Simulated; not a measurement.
Cell of (PbZrO3)1/(SrSnO3)4 cubic perovskite (001) superlattice on KTaO3 (PbZrO3 and SrSnO3 held in this type, which need not be the stable form; untilted, as the cell's symmetry holds it, where a distortion can lie lower), relaxed at this level with a, b, angles of the cell held:

```
CELL_PARAMETERS angstrom
      4.02460     0.00000     0.00000
      0.00000     4.02460     0.00000
      0.00000     0.00000    21.07404
ATOMIC_POSITIONS crystal
  Pb 0.00000 0.00000 0.99039
  O  0.50000 0.50000 0.99894
  Zr 0.50000 0.50000 0.09884
  O  0.50000 0.00000 0.10974
  O  0.00000 0.50000 0.10974
  Sr 0.00000 0.00000 0.19566
  O  0.50000 0.50000 0.20380
  Sn 0.50000 0.50000 0.30023
  O  0.50000 0.00000 0.30785
  O  0.00000 0.50000 0.30785
  Sr 0.00000 0.00000 0.39350
  O  0.50000 0.50000 0.40268
  Sn 0.50000 0.50000 0.49940
  O  0.50000 0.00000 0.50721
  O  0.00000 0.50000 0.50721
  Sr 0.00000 0.00000 0.59260
  O  0.50000 0.50000 0.60182
  Sn 0.50000 0.50000 0.69855
  O  0.50000 0.00000 0.70626
  O  0.00000 0.50000 0.70626
  Sr 0.00000 0.00000 0.79137
  O  0.50000 0.50000 0.80100
  Sn 0.50000 0.50000 0.89797
  O  0.50000 0.00000 0.90380
  O  0.00000 0.50000 0.90380
```

The numbers are results of PBE (plane waves to 420 eV, PAW), not measurements. No spin–orbit coupling. Its k-point mesh 6×6×1, Fermi–Dirac width 0.01 eV.

Task: Give the plane-averaged electrostatic potential energy of an electron along the normal (the smooth PAW potential), about its mean over the cell.

Result: 
```
z (Å) | V (eV)
    0.000 | ########## -4.34
    0.293 | ############### -1.92
    0.732 | ############################ 4.95
    1.024 | ############################## 5.83
    1.463 | ######################## 2.67
    1.756 | ############## -2.47
    2.195 | ## -8.78
    2.488 | ####### -6.29
    2.781 | ################### 0.15
    3.220 | ############################ 4.96
    3.512 | ####################### 2.36
    3.951 | #### -7.52
    4.244 | # -9.24
    4.683 | ################## -0.53
    4.976 | ############################ 4.88
    5.269 | ############################## 5.83
    5.708 | ########################### 4.11
    6.000 | ####################### 2.13
    6.439 | ################ -1.26
    6.732 | ################ -1.45
    7.025 | ###################### 1.65
    7.464 | ########################### 4.43
    7.756 | #################### 0.84
    8.195 | ## -8.67
    8.488 | ## -8.59
    8.927 | ##################### 0.96
    9.220 | ############################# 5.34
    9.513 | ############################## 5.68
    9.952 | ########################## 3.83
   10.244 | ###################### 1.62
   10.683 | ################ -1.66
   10.976 | ################ -1.39
   11.415 | ########################## 3.91
   11.708 | ########################## 3.98
   12.000 | ################## -0.35
   12.440 | # -9.33
   12.732 | ### -8.05
   13.171 | ###################### 1.81
   13.464 | ############################# 5.42
   13.903 | ############################ 4.61
   14.196 | ######################### 3.43
   14.488 | ##################### 1.03
   14.927 | ############### -2.03
   15.220 | ################ -1.20
   15.659 | ########################## 3.99
   15.952 | ######################### 3.31
   16.245 | ############### -1.78
   16.684 |  -9.79
   16.976 | ##### -7.23
   17.415 | ######################## 2.67
   17.708 | ############################# 5.45
   18.147 | ########################### 4.15
   18.440 | ######################## 2.47
   18.732 | ################### -0.06
   19.172 | ############### -2.21
   19.464 | ################## -0.59
   19.903 | ########################## 3.61
   20.196 | ###################### 1.63
   20.635 | ############## -2.76
   20.928 | ########## -4.39
```
